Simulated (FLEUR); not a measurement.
**Converging the basis cutoff: InAs (R3m, 2 atoms in the cell)**

```
CELL_PARAMETERS angstrom
      0.00000     3.02091     3.02091
      3.02091     0.00000     3.02091
      3.02091     3.02091     0.00000
ATOMIC_POSITIONS crystal
  In 0.00478 0.00478 0.00478
  As 0.25000 0.25000 0.25000
```

Method of the run: LDA (Vosko-Wilk-Nusair), all-electron FLAPW (FLEUR), scalar-relativistic valence.

Base settings: Kmax = 3.5 1/bohr; GmaxXC = 12.2 1/bohr; xcFunctional = vwn; jspins = 1; l_soc = F; mode = hist; fermiSmearingEnergy = 0.00183747 Htr; mesh (inpgen div1-3) = 3 3 3; inpgen gamma flag = false; Gmax = 12.2 1/bohr.

Moved along: Gmax, GmaxXC.

The second cell is the first with its lattice scaled by 0.98.

The mesh stays at the base's, so the ladder's end is converged at best in this setting alone.

Only quantities that move along the ladder and can be compared are tabulated.

These are the values that this program gave, and no reference: the default basis lacks the next d shell.

The starting cell has typed, rounded lattice constants, without a prior relaxation at this level. Its lattice was rescaled by up to half a per cent. One atom was moved a little off its site on purpose. Values depend on the basis (sphere radii, cutoffs, local orbitals), which need not be converged. No gap is read from this output.

Steps (Kmax): 2.07 1/bohr; 2.21 1/bohr; 2.35 1/bohr; 2.47 1/bohr; 2.6 1/bohr; 2.71 1/bohr; 2.93 1/bohr; 3.13 1/bohr; 3.32 1/bohr; 3.5 1/bohr; 3.67 1/bohr; 3.83 1/bohr; 4.07 1/bohr; 4.29 1/bohr; 4.63 1/bohr.

### Question
What is the coarsest Kmax that holds the free energy within 5 meV/atom?

### Answer
Not settled: the last two steps still differ by 13 meV/atom, over half the tolerance, so the ladder does not show it.

### Question
What is the coarsest Kmax that holds the energy of the compressed cell less the first within 0.2 meV/atom of the last step, with all finer ones?

### Answer
4.29 1/bohr; the step before is off by 1.5 meV/atom.

### Question
What is the coarsest Kmax that holds the forces within 0.02 eV/Å of the last step, with all finer ones?

### Answer
2.93 1/bohr; the step before is off by 0.035 eV/Å.

```tsv
Kmax	free energy less the last step's (meV/atom)	energy of the compressed cell less the first (meV/atom)	largest difference of a force vector from the last step's (eV/Å)
2.07 1/bohr	16362.11	-516.55	0.872
2.21 1/bohr	10924.87	-351.17	0.567
2.35 1/bohr	7440.33	99.78	0.193
2.47 1/bohr	5141.31	331.83	0.008
2.6 1/bohr	3878.10	178.25	0.071
2.71 1/bohr	2783.53	115.00	0.035
2.93 1/bohr	1439.75	55.21	0.009
3.13 1/bohr	800.76	10.54	0.004
3.32 1/bohr	423.60	54.15	0.005
3.5 1/bohr	219.19	59.94	0.006
3.67 1/bohr	131.55	50.45	0.006
3.83 1/bohr	76.25	50.33	0.005
4.07 1/bohr	29.99	47.45	0.002
4.29 1/bohr	13.25	46.00	0.000
4.63 1/bohr	0.00	45.99	0.000
```

Two neighbours can agree and both be off: 3.67 1/bohr and 3.83 1/bohr differ by 0.12 meV/atom in the energy of the compressed cell less the first, yet lie about 4.3 meV/atom from the last step.
